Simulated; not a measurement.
Subject: the surface energy of the W(110) slab, the mean of its two faces. Reaction: 9 W (bcc) → cell A.

Cell A: a slab of W (bcc, Im-3m) cut along (110), 9 atoms, oblique cell of 3.18 × 2.76 Å (7.2 Å²), symmetry Cmmm, 17.9 Å thick under 16 Å of vacuum, in-plane vectors held at the crystal's; planes from bottom to top: W × 9; all atoms within 0.5 Å of the crystal's sites, so no reconstruction; spin state with PBE: run without spin, k-point mesh 18×20×1.
```
CELL_PARAMETERS angstrom
      3.18384     0.00000     0.00000
      1.59192     2.25131     0.00000
      0.00000     0.00000    34.01049
ATOMIC_POSITIONS crystal
  W  0.00000 0.00000 0.23743
  W  0.50000 0.00000 0.30120
  W  0.00000 0.00000 0.36766
  W  0.50000 0.00000 0.43382
  W  0.00000 0.00000 0.50000
  W  0.50000 0.00000 0.56618
  W  0.00000 0.00000 0.63234
  W  0.50000 0.00000 0.69880
  W  0.00000 0.00000 0.76257
```

Reference: W (bcc, Im-3m), 1 atom in the cell, a perfect crystal on lattice vectors that match the other cells'; spin state with PBE: run without spin, k-point mesh 18×20×20 on the run's own vectors.

All numbers come from an electronic-structure code, plane waves with PAW, its PAW set soft_1, cutoff 420 eV, 500 eV for r2SCAN. The structures are at rest with PBE, within the held lattices; other levels are single points on them. Neutral cells; Fermi-Dirac smearing of at most 0.10 eV in the solids, energies taken to zero width. The lattices are those relaxed with PBE, so at other levels the solids can be strained, which adds to the spread. A dispersion term (D3(BJ), or D4 for r2SCAN) was computed beside these levels and is taken off wherever the name lacks it. Static lattices, no vibrational contributions. No structure search was made; lower ones may exist. The runs are scalar-relativistic, without spin-orbit coupling. Values are for these cell sizes.

### Question
What is the computed value (r2SCAN)?

### Answer
3.55 J/m², for 9 W (bcc) → cell A.

### Question
List the value at the remaining levels and say how far they part.

### Answer
```csv
Functional,value (J/m²),less r2SCAN
PBE+D3(BJ),4.13,0.58
r2SCAN+D4,3.82,0.27
```

The levels span 0.58 J/m², from r2SCAN (3.55) to PBE+D3(BJ) (4.13).
